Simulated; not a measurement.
Candidates (primitive cells; geometry: cell and atoms relaxed with PBEsol):
A. NaH (Fm-3m), a = b = c = 3.3881 Å, α = β = γ = 60.00°
B. FeP4 (C222_1), a = 5.6320 Å, b = 5.6320 Å, c = 5.4701 Å, α = 90.00°, β = 90.00°, γ = 127.69°
C. C (Fd-3m), a = b = c = 2.5129 Å, α = β = γ = 60.00°
D. Na₂NiO₂ (Cmc2_1), a = b = 5.2010 Å, c = 8.3180 Å, α = β = 90.00°, γ = 148.68°
E. RbAuBr3 (C2/m), a = b = 7.351 Å, c = 7.938 Å, α = β = 115.30°, γ = 60.01°

**Question.** Put the candidates in order of electron conductivity mass, highest first, for the program with r2SCAN, rigid bands.

**Answer.** D (2.3 mₑ), B (0.72 mₑ), A (0.48 mₑ), C (0.39 mₑ), E (0.174 mₑ)

Masses are for dilute carriers at 300 K, harmonic means over directions unless an axis is named. Spin-orbit coupling is left out.

Formula and space group known from diffraction (Crystallography Open Database), not checked to be the room-temperature form: FeP4 (C222_1), Na2NiO2 (Cmc2_1), RbAuBr3 (C2/m). Treated as nonmagnetic, magnetic states not searched for: FeP4 (C222_1), Na2NiO2 (Cmc2_1). The missing spin-orbit coupling matters most for RbAuBr3 (C2/m).
